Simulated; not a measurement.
Partial pair distribution functions of a relaxed model of amorphous silicon (Si100), broadened by 0.06 Å; density 2.28 g/cm³. These are PBE, scalar-relativistic without spin-orbit coupling (plane waves to 420 eV, PAW) values and carry that method's errors.

A CHGNet melt-quench gave the starting glass, which DFT then relaxed. The hot cell started wider than the set density and was brought back towards it in steps. It is the lowest in DFT energy of 4 quenches. It is a model cell: composition and starting density were chosen by hand, and all elements were melted together. No dispersion term was used. A short ab initio anneal came between quench and relaxation. Its density started from a set value of 2.23 and ended at 2.28 g/cm³. Cooling (nominally 44 K/ps over its main leg) ran many orders faster than in experiment, which tends to leave more defects and strain. A cell of this size samples the disorder only roughly. Volume and shape were free in the relaxation.

| r (Å) | g Si-Si |
|---|---|
| 2.10 | 0.00 |
| 2.20 | 0.29 |
| 2.30 | 3.58 |
| 2.40 | 5.43 |
| 2.50 | 1.79 |
| 2.60 | 0.30 |
| 2.70 | 0.08 |
| 2.80 | 0.05 |
| 2.90 | 0.08 |
| 3.00 | 0.18 |
| 3.10 | 0.34 |
| 3.20 | 0.41 |
| 3.30 | 0.52 |
| 3.40 | 0.77 |
| 3.50 | 1.25 |
| 3.60 | 1.53 |
| 3.70 | 1.62 |
| 3.80 | 1.72 |
| 3.90 | 1.74 |
| 4.00 | 1.74 |
| 4.10 | 1.45 |
| 4.20 | 1.26 |
| 4.30 | 1.06 |
| 4.40 | 0.88 |
| 4.50 | 0.75 |
| 4.60 | 0.70 |
| 4.70 | 0.73 |
| 4.80 | 0.63 |
| 4.90 | 0.60 |
| 5.00 | 0.71 |
| 5.10 | 0.83 |
| 5.20 | 0.91 |
| 5.30 | 0.89 |
| 5.40 | 0.96 |
| 5.50 | 1.13 |
| 5.60 | 1.17 |
| 5.70 | 1.22 |
| 5.80 | 1.22 |
| 5.90 | 1.23 |
| 6.00 | 1.11 |

Within 2.70 Å each Si has 4.02 Si neighbours on average.
